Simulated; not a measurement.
# Effect of uniaxial strain ε_yy = −4.40 % on SrVO3

Take SrVO₃ in the cubic perovskite structure (space group Pm-3m, No. 221; a = 3.842 Å; ferromagnetic) as the base. Axes: x, y, z lie along the cube axes.

Now apply this change: the cell is compressed by 4.40 % along y with no lateral relaxation; the atoms relax in the strained cell.

The values are results of r2SCAN (plane waves to 500 eV, PAW, spin-orbit coupling left out), earlier PAW set, not measurements. k-mesh 12×12×12 (Γ-centred); smearing 0.05 eV (Fermi–Dirac).

The volume per atom decreases by 0.50 Å³ to 10.84 Å³ and the space group becomes P4/mmm (No. 123) (base: Pm-3m (No. 221)). The shortest interatomic distance drops by 0.085 Å (1.921 Å → 1.836 Å) and the energy goes up by 27 meV/atom. The pressure (mean of the normal stresses, compression positive) goes from zero to 10.4 GPa and the band gap stays zero. The magnetic state remains ferromagnetic and the largest site moment drops by 0.06 μB to 0.76 μB. The stress (xx, yy, zz, yz, xz, xy; compression positive) is (6.3, 18.7, 6.3, 0.0, 0.0, 0.0) GPa (rough).

Final structure:

```xyz
5
Lattice="3.8417 0.0000 0.0000 0.0000 3.6727 0.0000 0.0000 0.0000 3.8417" Properties=species:S:1:pos:R:3 pbc="T T T"
Sr     0.0000     0.0000     0.0000
V      1.9209     1.8363     1.9209
O      0.0000     1.8363     1.9209
O      1.9209     1.8363     0.0000
O      1.9209     0.0000     1.9209
```

Real SrVO₃ is a paramagnetic metal without magnetic order; the ferromagnetism here is a result of the functional, and other magnetic orders were not ruled out. Without a gap, meshes like the base's 12×12×12 leave anisotropic stresses uncertain by several tenths of a GPa, and small strain energies with them. No phonon test of stability was made. No Hubbard U is applied, and correlation can decide whether such a compound is a metal.

The program is a first-principles code.
